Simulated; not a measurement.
Consider CsSnBr₃ in the cubic perovskite structure (space group Pm-3m, No. 221; a = 5.896 Å). Axes: x, y, z lie along the cube axes.

It is then changed as follows: the symmetric strain tensor [-0.0057 0.0047 -0.0083; 0.0047 0.0041 -0.0208; -0.0083 -0.0208 -0.0039], atoms relaxed at fixed cell.

Levels (PAW, earlier PAW set): PBE (420 eV, scalar-relativistic without spin-orbit coupling); HSE06 (420 eV, no SOC); PBE+SOC (420 eV, spin-orbit coupling included).

One geometry, relaxed with PBE, under each level:

| level | band gap | lowest conduction level above the VBM at special points | pressure |
|---|---|---|---|
| PBE | 0.55 eV | R 0.55 eV; T 1.08 eV; V 1.10 eV; Γ 2.39 eV | 0.12 GPa |
| HSE06 | 0.99 eV | R 0.99 eV; T 1.55 eV; V 1.56 eV; Γ 2.95 eV | – |
| PBE+SOC | 0.26 eV | R 0.26 eV; T 0.90 eV; V 0.90 eV; U 0.90 eV | 0.11 GPa |

Single points use the geometry relaxed with PBE. HSE06 gaps are upper bounds (no full band path). Differences between runs with and without spin-orbit coupling are approximate. Whether these cells are dynamically stable was not tested. Many cubic perovskites are stable only at high temperature; tilts and polar distortions were not tested. The zero or small gap of CsSnBr3 under strain tensor (xx, yy, zz, yz, xz, xy) = (−0.57, +0.41, −0.39, −2.08, −0.83, +0.48) % can change with the level of theory. Labels are those of the standard path for the cell's own space group.
